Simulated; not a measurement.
GaAs in the zinc blende type, held in plane at the (001) lattices named and relaxed along the normal at PBE; compressive side. Left out are strains over 5 %, unequal in-plane strains and gaps under 0.1 eV.

The numbers are results of PBE (plane waves to 420 eV, PAW), not measurements. No spin–orbit coupling; PBE gaps are too small against experiment.

```json
[
 {"in-plane lattice of": "GaP", "in-plane strain (%)": "-4.160", "PBE gap (eV)": "0.33"},
 {"in-plane lattice of": "AlAs -3 %", "in-plane strain (%)": "-3.280", "PBE gap (eV)": "0.31"},
 {"in-plane lattice of": "GaP +1 %", "in-plane strain (%)": "-3.200", "PBE gap (eV)": "0.30"},
 {"in-plane lattice of": "GaAs -3 %", "in-plane strain (%)": "-2.970", "PBE gap (eV)": "0.30"},
 {"in-plane lattice of": "GaP +2 %", "in-plane strain (%)": "-2.240", "PBE gap (eV)": "0.27"},
 {"in-plane lattice of": "GaAs -2 %", "in-plane strain (%)": "-1.970", "PBE gap (eV)": "0.26"},
 {"in-plane lattice of": "Ge -2 %", "in-plane strain (%)": "-1.640", "PBE gap (eV)": "0.24"},
 {"in-plane lattice of": "AlAs -1 %", "in-plane strain (%)": "-1.280", "PBE gap (eV)": "0.23"},
 {"in-plane lattice of": "GaAs -1 %", "in-plane strain (%)": "-0.9700", "PBE gap (eV)": "withheld"},
 {"in-plane lattice of": "AlAs", "in-plane strain (%)": "-0.2800", "PBE gap (eV)": "0.18"},
 {"in-plane lattice of": "ZnSe", "in-plane strain (%)": "-0.2200", "PBE gap (eV)": "0.18"}
]
```

Question: Fit y = a + b x to the rows shown by least squares, with x the second column and y the third, and predict the withheld row.

Answer: The fit gives a = 0.175 and b = -0.0399, with a root-mean-square miss of 0.006 on the rows shown. At x = -0.9700 it predicts 0.21; the run gives 0.21, a miss of 0.00.
